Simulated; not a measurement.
Al-slab (√7×√7) on SnS2 (2×2), started at parallel, shifted by (1/3,2/3) (SnS2 octahedral (1T) at the start; layers strained to one cell; on relaxing, the sheet's upper sulfur layer left the tin and bonded to the aluminium, so this is a reacted interface and no van der Waals contact); the local minimum reached from a spacing of 1.8 Å, and another start can end elsewhere

All values below come from PBE+D3(BJ) (plane waves to 420 eV, PAW). Spin–orbit coupling and spin polarization are left out. The torn sheet's detached sulfur atoms can carry moments when it stands alone, which would lower its energy and make the interaction energies below weaker. Its k-point mesh 5×5×1, Fermi–Dirac width 0.05 eV. A dipole correction is on.

| Property | Value |
|---|---|
| gap between facing atomic planes | 0.98 Å |
| step of the vacuum level across the stack (top less bottom) | -1.86 eV |
| in-plane strain of Al-slab against the same thin slab relaxed alone | +0.4 % |
| interaction energy against the torn sheet and the distorted slab, each frozen as in the stack (not an adhesion energy of intact layers) | -398.1 meV/Å² |
| interaction energy without the D3 term at this geometry | -362.8 meV/Å² |
| work functions of the lower and upper faces | 5.83 and 3.97 eV |
| estimate of the barrier from a rigid shift of the sheet's edges | withheld, since binding this strong or this close can mix the sheet's bands with the metal's |
| work function of the Al slab alone, frozen as in the stack, at the face that meets the sulfur | 4.17 eV |
| electron barrier by the Schottky–Mott rule | none, since the torn sheet alone has no gap when run without spin polarization |

```yaml
crystal:
  lattice:
    - [7.32857, 0.00000, 0.00000]
    - [-3.66429, 6.34673, 0.00000]
    - [0.00000, 0.00000, 30.82300]
  atoms:
    - { symbol: S, position: [0.33270, 0.17246, 0.26990] }
    - { symbol: S, position: [0.33333, 0.66667, 0.26773] }
    - { symbol: S, position: [0.82754, 0.16024, 0.26990] }
    - { symbol: S, position: [0.83976, 0.66730, 0.26990] }
    - { symbol: Sn, position: [0.00000, 0.00000, 0.31893] }
    - { symbol: Sn, position: [0.00401, 0.49596, 0.31723] }
    - { symbol: Sn, position: [0.49196, 0.99599, 0.31723] }
    - { symbol: Sn, position: [0.50404, 0.50804, 0.31723] }
    - { symbol: S, position: [0.21556, 0.32829, 0.41911] }
    - { symbol: S, position: [0.11273, 0.78444, 0.41911] }
    - { symbol: S, position: [0.66667, 0.33333, 0.41526] }
    - { symbol: S, position: [0.67171, 0.88727, 0.41911] }
    - { symbol: Al, position: [0.43555, 0.97485, 0.45075] }
    - { symbol: Al, position: [0.22878, 0.20132, 0.49140] }
    - { symbol: Al, position: [0.53929, 0.56445, 0.45075] }
    - { symbol: Al, position: [0.79868, 0.02746, 0.49140] }
    - { symbol: Al, position: [0.66667, 0.33333, 0.49532] }
    - { symbol: Al, position: [0.97254, 0.77122, 0.49140] }
    - { symbol: Al, position: [0.02515, 0.46071, 0.45075] }
    - { symbol: Al, position: [0.61041, 0.08286, 0.56474] }
    - { symbol: Al, position: [0.47245, 0.38959, 0.56474] }
    - { symbol: Al, position: [0.74833, 0.80029, 0.56392] }
    - { symbol: Al, position: [0.05196, 0.25167, 0.56392] }
    - { symbol: Al, position: [0.91714, 0.52755, 0.56474] }
    - { symbol: Al, position: [0.19971, 0.94804, 0.56392] }
    - { symbol: Al, position: [0.33333, 0.66667, 0.52936] }
    - { symbol: Al, position: [0.57143, 0.85714, 0.63914] }
    - { symbol: Al, position: [0.42857, 0.14286, 0.63960] }
    - { symbol: Al, position: [0.71429, 0.57143, 0.63960] }
    - { symbol: Al, position: [0.00000, 0.00000, 0.63776] }
    - { symbol: Al, position: [0.85714, 0.28571, 0.63960] }
    - { symbol: Al, position: [0.14286, 0.71429, 0.63914] }
    - { symbol: Al, position: [0.28571, 0.42857, 0.63914] }
    - { symbol: Al, position: [0.38095, 0.90476, 0.71613] }
    - { symbol: Al, position: [0.23810, 0.19048, 0.71525] }
    - { symbol: Al, position: [0.52381, 0.61905, 0.71613] }
    - { symbol: Al, position: [0.80952, 0.04762, 0.71525] }
    - { symbol: Al, position: [0.66667, 0.33333, 0.71579] }
    - { symbol: Al, position: [0.95238, 0.76190, 0.71525] }
    - { symbol: Al, position: [0.09524, 0.47619, 0.71613] }
```
